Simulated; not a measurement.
# Generalised stacking-fault line: Os (hcp), prismatic {10-10} plane, cut in the gap of 0.80 Å, slip along 1/3<11-20>

The numbers are results of PBE (plane waves to 420 eV, PAW), not measurements.

One fault in a tilted periodic cell of 12 layers (14.312 Å high, held); atoms relax along the normal alone, which with the held height raises the peaks somewhat. Slip vector 2.754 Å long. k-points: Γ-centred 15×9×3 mesh; occupations: Fermi-Dirac, 0.10 eV; spin polarisation not allowed. Scalar-relativistic, no spin-orbit coupling.

(fraction of slip, γ (mJ/m²)): (0.000, 0); (0.083, 404); (0.167, 1369); (0.250, 2380); (0.333, 3059); (0.417, 3536); (0.500, 3747); (0.583, 3540); (0.667, 3064); (0.750, 2383); (0.833, 1368); (0.917, 403)

highest fault energy on the line: 3750 mJ/m² at 0.50 of the slip
inner minima (faults that can rest on this line): none on the points computed
steepest rise (ideal shear stress of rigid slip, from neighbouring points): 44 GPa
pressure of the held cell at the peak: 10.54 GPa
